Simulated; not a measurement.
Base system: CdF₂ in the fluorite structure (space group Fm-3m, No. 225; a = 5.384 Å). Axes: x, y, z lie along the cube axes.

Computed with PBEsol (PAW, no SOC).

For the base:

| Item | Result |
|---|---|
| Band gap | 2.94 eV |

It is then changed as follows: the cell is stretched by 2.00 % along z with no lateral relaxation; the atoms relax in the strained cell.

Question: Estimate the effect on the energy relative to the base.

Answer: The energy rises by 2.8 meV/atom.

Question: What happens to the band gap?

Answer: The band gap shrinks by 0.09 eV (2.94 eV → 2.85 eV).

No phonon test of stability was made.
